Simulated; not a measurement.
Start from Si (space group C2/m, No. 12; a = 13.803 Å, b = 3.840 Å, c = 6.326 Å, α = γ = 90.00°, β = 96.76°; a cell from a computed database, its experimental status unchecked).

Level of theory: PBEsol, PAW, 420 eV (spin-orbit coupling left out).

Before the change:

| Property | Value |
|---|---|
| Gap character | indirect, Γ → M₂ |

Perturbation: electron doping at 5.0×10^21 cm⁻³ (0.832 per primitive cell of 8 atoms), with a uniform compensating background at fixed cell and a 300 K Fermi–Dirac width.

What does the calculation give for the largest internal atomic displacement after the change?

The largest internal atomic displacement amounts to 0.014 Å.

What happens to the Fermi level from band edge?

The Fermi level relative to the doped band's edge (positive inside the band; to 0.05 eV) comes out as +0.80 eV.

Predict the new gap character.

The gap character is still indirect, Γ → M₂.

Charged cell with a jellium background: band edges are those of the host's band count, energies are not comparable with the neutral cell, and many-body gap narrowing is missing. Stability against distortions was not tested. This is not the structure that Si has at room temperature and ambient pressure. A zero or small gap of Si can be the functional's error rather than a property of the material.
